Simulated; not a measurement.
An input (PBEsol (plane waves to 420 eV, PAW, spin-orbit coupling left out)):

Input:
```yaml
crystal:
  lattice:
    - [2.1629821107, 1.2487983039, 4.4311992795]
    - [-2.1629821107, 1.2487983039, 4.4311992795]
    - [0, -2.4975966077, 4.4311992795]
  atoms:
    - { symbol: Ca, position: [0, 0, 0] }
    - { symbol: C, position: [0.1667334416, 0.8332665584, 0.5] }
    - { symbol: C, position: [0.8332665584, 0.5, 0.1667334416] }
    - { symbol: C, position: [0.8332665584, 0.1667334416, 0.5] }
    - { symbol: C, position: [0.5, 0.8332665584, 0.1667334416] }
    - { symbol: C, position: [0.1667334416, 0.5, 0.8332665584] }
    - { symbol: C, position: [0.5, 0.1667334416, 0.8332665584] }
basis: { ecutwfc: 420, ecutrho_ratio: 4, xc_grid: 2, fft_grid_basis: typed }
kpoints: { mp_grid: { grid: [13, 13, 13] } }
hamiltonian:
  xc: pbesol
  dispersion: none
  pseudopotentials: { kind: paw }
scf: { occupations: { method: fermi_dirac, width: 0.05 }, convergence: { dr2_threshold: 0.0000000007 } }
output: { forces: true, stress: true }
```

### Question
Which symmetry and how many k-points will the program report, and about how many plane waves at Γ?

### Answer
Space group R-3m (ITA 166) with 12 operations, k-points 231 of 2197, and 1443 plane waves at Γ.

Stability against distortions was not tested. All final runs are without spin polarisation. The cell is CaC₆ (space group R-3m, No. 166; the known graphite intercalation compound, with calcium between the carbon layers).
